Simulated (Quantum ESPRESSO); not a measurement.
Input and output of a zone-centre phonon calculation for LuNi4Sn (F-43m, 6 atoms in the cell) (Quantum ESPRESSO).

Method: LDA (PZ), PSlibrary PAW (LDA) pseudopotentials (plane waves; Quantum ESPRESSO).

```xyz
6
Lattice="0.0000 3.5129 3.5129 3.5129 0.0000 3.5129 3.5129 3.5129 0.0000" Properties=species:S:1:pos:R:3 pbc="T T T"
Lu     0.0000     0.0000     0.0000
Ni     4.3897     4.3897     4.3897
Ni     4.3897     2.6362     2.6362
Ni     2.6362     2.6362     4.3897
Ni     2.6362     4.3897     2.6362
Sn     1.7565     1.7565     1.7565
```

Reference input (self-consistent single point, DFT, LDA (PZ), plane waves, PSlibrary PAW (LDA) pseudopotentials): ecutwfc = 55 Ry; ecutrho = 440 Ry; occupations = smearing; smearing = gaussian; degauss = 0.0073499 Ry; K_POINTS = automatic 4 4 4 0 0 0; conv_thr = 1e-09 Ry. This run's input differs from it in these lines:

```diff
@@ -12,4 +12,4 @@
    ntyp = 3
-   ecutwfc = 55
-   ecutrho = 440
+   ecutwfc = 28
+   ecutrho = 224
    occupations = 'smearing'
```

Step 2 (ph.x):

```fortran
phonons at the zone centre
&inputph
   outdir = './tmp'
   tr2_ph = 1.0d-14
   fildyn = 'dyn.G'
/
0.0 0.0 0.0
```

Step 3 (dynmat.x):

```fortran
&input
   fildyn = 'dyn.G'
   asr = 'crystal'
/
```

The program printed (abridged):

Output of step 1:

```
     Self-consistent Calculation

     iteration #  1     ecut=    28.00 Ry     beta= 0.70

---- Real-time Memory Report at c_bands before calling an iterative solver
           158 MiB given to the printing process from OS
            43 MiB allocation reported by mallinfo(arena+hblkhd)
------------------

     total energy              =   -1802.20710066 Ry
     estimated scf accuracy    <       1.62450454 Ry

     iteration #  2     ecut=    28.00 Ry     beta= 0.70

---- Real-time Memory Report at c_bands before calling an iterative solver
           173 MiB given to the printing process from OS
   [... lines left out ...]

---- Real-time Memory Report at c_bands before calling an iterative solver
           176 MiB given to the printing process from OS
            57 MiB allocation reported by mallinfo(arena+hblkhd)
------------------

     total energy              =   -1803.36549433 Ry
     estimated scf accuracy    <       0.00000001 Ry

     iteration # 11     ecut=    28.00 Ry     beta= 0.70

---- Real-time Memory Report at c_bands before calling an iterative solver
           177 MiB given to the printing process from OS
            57 MiB allocation reported by mallinfo(arena+hblkhd)
------------------
     End of self-consistent calculation

     the Fermi energy is    13.5225 ev

!    total energy              =   -1803.36549433 Ry
     estimated scf accuracy    <          3.9E-10 Ry
     smearing contrib. (-TS)   =      -0.00255850 Ry
     internal energy E=F+TS    =   -1803.36293583 Ry

      -> PAW hartree energy AE =     506.23093608 Ry
      -> PAW hartree energy PS =    -503.77314059 Ry
      -> PAW xc energy AE      =   -1390.60820620 Ry
      -> PAW xc energy PS      =     267.07585258 Ry
      -> total E_H with PAW    =     131.47806635 Ry
      -> total E_XC with PAW   =   -1390.51025424 Ry

     convergence has been achieved in  11 iterations

     Forces acting on atoms (cartesian axes, Ry/au):

     atom    1 type  1   force =     0.00000000    0.00000000    0.00000000
   [... lines left out ...]

     Total force =     0.004000     Total SCF correction =     0.000023

          total   stress  (Ry/bohr**3)                   (kbar)     P=    -1826.01
  -0.01241300   0.00000000   0.00000000        -1826.01        0.00        0.00
   0.00000000  -0.01241300  -0.00000000            0.00    -1826.01       -0.00
  -0.00000000  -0.00000000  -0.01241300           -0.00       -0.00    -1826.01

   JOB DONE.
```

Output of step 2:

```
     Reading xml data from directory:

     ./tmp/pwscf.save/
     file Lu.pz-spdn-kjpaw_psl.1.0.0.UPF: wavefunction(s)  5S 5P 5D renormalized
     file Ni.pz-n-kjpaw_psl.1.0.0.UPF: wavefunction(s)  4S 3D renormalized
     file Sn.pz-dn-kjpaw_psl.1.0.0.UPF: wavefunction(s)  5S 5P 4D renormalized

     G-vector sticks info
     --------------------
     sticks:   dense  smooth     PW     G-vecs:    dense   smooth      PW
     Sum        1369     673    199                33223    11791    1917

     Reading collected, re-writing distributed wavefunctions in ./tmp/

     Number and degeneracy of irreps per q-point
       N         xq(1)         xq(2)         xq(3)   N irreps
       1   0.000000000   0.000000000   0.000000000       7
        1   2   3   3   3   3   3

   [... lines left out ...]

     Atomic displacements:
     There are    7 irreducible representations

     Representation     1      1 modes -  To be done

     Representation     2      2 modes -  To be done

     Representation     3      3 modes -  To be done

     Representation     4      3 modes -  To be done

     Representation     5      3 modes -  To be done

     Representation     6      3 modes -  To be done

     Representation     7      3 modes -  To be done

     Alpha used in Ewald sum =   2.0000
     Representation #   1 mode #   1

     Self-consistent Calculation

      iter #   1   av.it.:  10.9
      thresh= 1.000E-02 alpha_mix =  0.700 |ddv_scf|^2 =  3.097E-05

      iter #   2   av.it.:  18.9
      thresh= 5.565E-04 alpha_mix =  0.700 |ddv_scf|^2 =  1.978E-05

   [... 7 blocks of this kind left out ...]

      iter #  10   av.it.:  19.1
      thresh= 2.615E-08 alpha_mix =  0.700 |ddv_scf|^2 =  6.894E-15
     End of self-consistent calculation

     Convergence has been achieved

     Representation #   2 modes #   2   3

     Self-consistent Calculation

      iter #   1   av.it.:  11.5
      thresh= 1.000E-02 alpha_mix =  0.700 |ddv_scf|^2 =  2.333E-06

      iter #   2   av.it.:  23.5
      thresh= 1.527E-04 alpha_mix =  0.700 |ddv_scf|^2 =  4.624E-07

   [... 3 blocks of this kind left out ...]

      iter #   6   av.it.:  22.3
      thresh= 2.880E-08 alpha_mix =  0.700 |ddv_scf|^2 =  4.896E-16

     End of self-consistent calculation

     Convergence has been achieved

   [... 4 blocks of this kind left out ...]

     Representation #   7 modes #  16  17  18

     Self-consistent Calculation

      iter #   1   av.it.:  10.7
      thresh= 1.000E-02 alpha_mix =  0.700 |ddv_scf|^2 =  4.932E-07

      iter #   2   av.it.:  26.8
   [... lines left out ...]

     Mode symmetry, T_d (-43m)  point group:

     freq (   1-   3) =          8.1  [cm-1]   --> T_2  G_15 P_4   I+R
     freq (   4-   6) =         57.3  [cm-1]   --> T_1  G_25 P_5
     freq (   7-   9) =         59.8  [cm-1]   --> T_2  G_15 P_4   I+R
     freq (  10-  12) =        124.1  [cm-1]   --> T_2  G_15 P_4   I+R
     freq (  13-  14) =        189.8  [cm-1]   --> E    G_12 P_3   R
     freq (  15-  17) =        214.0  [cm-1]   --> T_2  G_15 P_4   I+R
     freq (  18-  18) =        278.1  [cm-1]   --> A_1  G_1  P_1   R
   JOB DONE.
```

Output of step 3:

```
     diagonalizing the dynamical matrix ...

 q =      0.00000000     0.00000000     0.00000000
 **************************************************************************
     freq (    1) =      -0.000000 [THz] =      -0.000002 [cm-1]
 ( -0.046673   0.000000    -0.033106   0.000000     0.404218  -0.000000   )
 ( -0.046673   0.000000    -0.033106   0.000000     0.404218  -0.000000   )
 ( -0.046673   0.000000    -0.033106   0.000000     0.404218  -0.000000   )
 ( -0.046673   0.000000    -0.033106   0.000000     0.404218  -0.000000   )
 ( -0.046673   0.000000    -0.033106   0.000000     0.404218  -0.000000   )
 ( -0.046673   0.000000    -0.033106   0.000000     0.404218  -0.000000   )
     freq (    2) =       0.000000 [THz] =       0.000003 [cm-1]
   [... lines left out ...]
 ( -0.288675   0.000000    -0.288675   0.000000    -0.288675   0.000000   )
 ( -0.288675   0.000000     0.288675   0.000000     0.288675   0.000000   )
 (  0.288675   0.000000     0.288675   0.000000    -0.288675   0.000000   )
 (  0.288675   0.000000    -0.288675   0.000000     0.288675   0.000000   )
 ( -0.000000   0.000000     0.000000   0.000000     0.000000   0.000000   )
 **************************************************************************
```

The run converged in 11 iterations. 

Summary of the result:
Free energy E − TS: -24536.0375 eV
Fermi level (on the code's own zero): 13.52 eV
Pressure: -182.60 GPa (mostly an artefact of the low 28 Ry cutoff; the reference input at 55 Ry gives -13.99 GPa for the same cell)
Largest force (vector length): 0.051 eV/Å
Zone-centre frequencies (cm⁻¹; negative means imaginary): 0, 0, 0, 57, 57, 57, 59, 59, 59, 124, 124, 124, 190, 190, 214, 214, 214, 278

The starting cell comes from a database of computed structures (which also holds hypothetical and non-ambient phases and stackings), without a prior relaxation at this level. Its lattice was rescaled by up to half a per cent. At 28 Ry the total energy and pressure are far from converged, and the frequencies belong to this low cutoff too. Spin polarisation is off.
